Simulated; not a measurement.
A structure of Y-slab on MoS2 (a run towards one local minimum of the spacing) (MoS2 trigonal-prismatic (1H); layers strained to one cell) off equilibrium:

```
CELL_PARAMETERS angstrom
      6.30796     0.00000     0.00000
     -3.15398     5.46286     0.00000
      0.00000     0.00000    32.45000
ATOMIC_POSITIONS crystal
  S  0.33333 0.16667 0.27735
  S  0.33333 0.66667 0.27735
  S  0.83333 0.16667 0.27735
  S  0.83333 0.66667 0.27735
  Mo 0.16667 0.33333 0.32542
  Mo 0.16667 0.83333 0.32542
  Mo 0.66667 0.33333 0.32542
  Mo 0.66667 0.83333 0.32542
  S  0.33333 0.16667 0.37350
  S  0.33333 0.66667 0.37350
  S  0.83333 0.16667 0.37350
  S  0.83333 0.66667 0.37350
  Y  0.66667 0.66667 0.46287
  Y  0.00000 0.33333 0.46287
  Y  0.33333 0.00000 0.46287
  Y  0.66667 0.33333 0.54946
  Y  0.00000 0.00000 0.54946
  Y  0.33333 0.66667 0.54946
  Y  0.66667 0.66667 0.63606
  Y  0.00000 0.33333 0.63606
  Y  0.33333 0.00000 0.63606
  Y  0.66667 0.33333 0.72265
  Y  0.00000 0.00000 0.72265
  Y  0.33333 0.66667 0.72265
```

The numbers are results of PBE+D3(BJ) (plane waves to 420 eV, PAW), not measurements. Spin–orbit coupling is left out; the runs are not spin-polarised. Its k-point mesh 6×6×1, Fermi–Dirac width 0.05 eV. A dipole correction is on.

Q: What forces act on the atoms (eV/Å, in the order given)?

A: 
| atom | Fx | Fy | Fz |
|---|---|---|---|
| S1 | -0.007 | 0.000 | -0.207 |
| S2 | 0.000 | 0.000 | -0.233 |
| S3 | 0.003 | -0.006 | -0.207 |
| S4 | 0.004 | 0.005 | -0.207 |
| Mo5 | 0.036 | 0.039 | -0.341 |
| Mo6 | 0.015 | -0.050 | -0.341 |
| Mo7 | 0.000 | 0.000 | -0.368 |
| Mo8 | -0.051 | 0.012 | -0.341 |
| S9 | 0.058 | -0.018 | 1.044 |
| S10 | 0.000 | 0.000 | 1.015 |
| S11 | -0.013 | 0.059 | 1.044 |
| S12 | -0.044 | -0.041 | 1.044 |
| Y13 | 0.040 | 0.054 | -0.459 |
| Y14 | 0.027 | -0.062 | -0.459 |
| Y15 | -0.067 | 0.008 | -0.459 |
| Y16 | 0.000 | 0.000 | -0.216 |
| Y17 | 0.000 | 0.000 | -0.221 |
| Y18 | 0.000 | 0.000 | -0.239 |
| Y19 | -0.005 | 0.005 | 0.183 |
| Y20 | 0.007 | 0.002 | 0.183 |
| Y21 | -0.002 | -0.007 | 0.183 |
| Y22 | 0.000 | 0.000 | -0.127 |
| Y23 | 0.000 | 0.000 | -0.135 |
| Y24 | 0.000 | 0.000 | -0.136 |
